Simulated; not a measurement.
The slab is MgO(100), 3x3 primitive surface cells, 3 layers, lowest layer fixed; cell 8.9 x 8.9 Å; two cation sites carry OH and two anion sites H; 18 atoms held. Method: PBE-D3(BJ) (plane waves to 420 eV, PAW). k mesh 1 x 1 x 1. The slab states were run without spin polarisation. No Hubbard U. Results hold for this slab, coverage and mesh. Energies are static: no zero-point or thermal part. Each state was relaxed from one prepared geometry.

One TiCl4 a cell is brought to MgO(100) with two OH and two H. Relaxed result near the molecule:

```
atom     x (Å)  y (Å)   z (Å)
------  ------  -----  ------
Mg(6)    8.935  2.971   5.281
O(7)     1.484  4.462   5.262
O(19)    4.472  1.450   5.233
Mg(24)   2.831  2.801   5.399
O(25)    5.990  2.759   7.574
Mg(27)   4.462  4.451   3.073
Mg(30)   2.809  6.111   5.390
O(31)    4.471  7.446   5.270
Mg(42)   6.101  2.785   5.390
O(43)    7.449  4.460   5.278
Mg(48)   6.111  6.096   5.286
O(54)    3.156  2.665   7.603
H(55)   11.593  2.042   8.163
O(56)    2.660  6.058   7.615
H(57)    3.536  6.065   8.044
H(58)   11.210  5.185   7.838
H(59)    4.122  2.503   7.741
Ti(a0)   6.918  3.767   8.533
Cl(a1)   9.114  3.338   8.111
Cl(a2)   4.476  4.487   5.854
Cl(a3)   6.340  5.967   8.209
Cl(a4)   6.470  3.275  10.648
```

Question: What is the energy change on arrival against the free TiCl4 and the slab before, and how much of it is dispersion?

Answer: -1.52 eV (negative: bound); the D3 term gives -1.01 eV of it. Bonds to the surface: Mg(6)-Cl(a1) 2.86 Å, Mg(24)-Cl(a2) 2.40 Å, O(25)-Ti(a0) 1.67 Å, Mg(27)-Cl(a2) 2.78 Å, Mg(30)-Cl(a2) 2.37 Å, Mg(42)-Cl(a2) 2.40 Å, Mg(48)-Cl(a2) 2.36 Å, Mg(48)-Cl(a3) 2.94 Å. This is no intact adsorption: Cl(a2) has left Ti and sits in the surface anion site of O(25), which has been pulled out of the surface layer and is now bound to Ti. O(54) and O(56) each carry two H, as water. The energy and its D3 part include all of this rearrangement.
